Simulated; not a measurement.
Start of a relaxation of (Ru,Re) alloy cell Re7Ru (hexagonal close-packed start), prepared with a machine-learned potential:

```yaml
crystal:
  lattice:
    - [-0.00036, -4.80996, -4.47904]
    - [0.00036, 4.80996, -4.47904]
    - [5.55449, 0.00041, 4.47904]
  atoms:
    - { symbol: Re, position: [0.58297, 0.41627, 0.24965] }
    - { symbol: Re, position: [0.20830, 0.54156, 0.99980] }
    - { symbol: Re, position: [0.70824, 0.04150, 0.99980] }
    - { symbol: Re, position: [0.33276, 0.16582, 0.75022] }
    - { symbol: Re, position: [0.45869, 0.79194, 0.50048] }
    - { symbol: Re, position: [0.95854, 0.29179, 0.50048] }
    - { symbol: Re, position: [0.08338, 0.91667, 0.24965] }
    - { symbol: Re, position: [0.83440, 0.66746, 0.75022] }
    - { symbol: Re, position: [0.54108, 0.20897, 0.50006] }
    - { symbol: Re, position: [0.16610, 0.33417, 0.25027] }
    - { symbol: Re, position: [0.66672, 0.83285, 0.24957] }
    - { symbol: Re, position: [0.29209, 0.95733, 0.99941] }
    - { symbol: Ru, position: [0.41788, 0.58278, 0.75065] }
    - { symbol: Re, position: [0.91605, 0.08414, 0.75019] }
    - { symbol: Re, position: [0.04207, 0.70797, 0.50004] }
    - { symbol: Ru, position: [0.79074, 0.45878, 0.99952] }
```

All values below come from PBE (plane waves to 420 eV, PAW). Spin–orbit coupling is left out; the runs are not spin-polarised. Its k-point mesh 6×6×6, Fermi–Dirac width 0.05 eV.

Held fixed: nothing of the cell; free forces relaxed under 0.03 eV/Å.

Task: What does it relax into, and how much energy is released?

Result: The energy falls by 0.076 eV, and the end has space group Cm, which the start had and the run cannot lower.

```yaml
crystal:
  lattice:
    - [-0.00507, -4.79921, -4.44966]
    - [0.00507, 4.79921, -4.44966]
    - [5.54128, 0.00586, 4.44966]
  atoms:
    - { symbol: Re, position: [0.58554, 0.41850, 0.24955] }
    - { symbol: Re, position: [0.20727, 0.54209, 0.99850] }
    - { symbol: Re, position: [0.70641, 0.04124, 0.99850] }
    - { symbol: Re, position: [0.33634, 0.17059, 0.75025] }
    - { symbol: Re, position: [0.45723, 0.78964, 0.50005] }
    - { symbol: Re, position: [0.96041, 0.29282, 0.50005] }
    - { symbol: Re, position: [0.08105, 0.91402, 0.24955] }
    - { symbol: Re, position: [0.82966, 0.66391, 0.75025] }
    - { symbol: Re, position: [0.54400, 0.21075, 0.50474] }
    - { symbol: Re, position: [0.16578, 0.33255, 0.24833] }
    - { symbol: Re, position: [0.66614, 0.83343, 0.24957] }
    - { symbol: Re, position: [0.29284, 0.95804, 0.00088] }
    - { symbol: Ru, position: [0.41668, 0.58306, 0.74973] }
    - { symbol: Re, position: [0.91788, 0.08454, 0.75242] }
    - { symbol: Re, position: [0.04136, 0.70758, 0.49894] }
    - { symbol: Ru, position: [0.79143, 0.45725, 0.99868] }
```
